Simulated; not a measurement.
The reference is W in the diamond structure (space group Fd-3m, No. 227; a = 5.755 Å; a hypothetical phase, not in the database extracts checked). Axes: x, y, z lie along the cube axes.

Method: Kohn–Sham DFT with the PBEsol functional, run with PAW and 420 eV plane waves, no spin-orbit coupling.

Free-standing slabs (2 atom(s) a layer) normal to [110] with 15 Å of vacuum; in-plane cell held at bulk.

One change was made to it. Results:

The band gap remains zero; the shortest interatomic distance falls by 0.044 Å (2.492 Å → 2.448 Å).

**Question.** Which of these changes matches the shifts?
(A) 1 layer
(B) 7 layers
(C) 4 layers

**Answer.** A, 1 layer. For comparison, the shortest interatomic distance in the other runs: 4 layers gives 2.431 Å; 7 layers gives 2.439 Å.

With W present, leaving out spin-orbit coupling can change the band edges. Whether these cells are dynamically stable was not tested. The final runs are not spin-polarised.
